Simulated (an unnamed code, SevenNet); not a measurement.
## Spinel CdAl2O4: properties by level of theory

| level (code) | lattice constant a (Å) | bulk modulus B0 (GPa) |
|---|---|---|
| SevenNet-l3i5 (SevenNet) | 8.472 | ___ |
| PBEsol (unnamed code) | 8.380 | ___ |
| r²SCAN (unnamed code) | 8.375 | 196 |

**Question.** Fill in the missing entries.

**Answer.** 
- SevenNet-l3i5 (SevenNet), bulk modulus B0 (GPa): 176
- PBEsol (unnamed code), bulk modulus B0 (GPa): 186

The unnamed code's density-functional and Hartree–Fock values are scalar-relativistic unless marked +SOC, with PAW data made under PBE.

Computed values are for the static lattice.
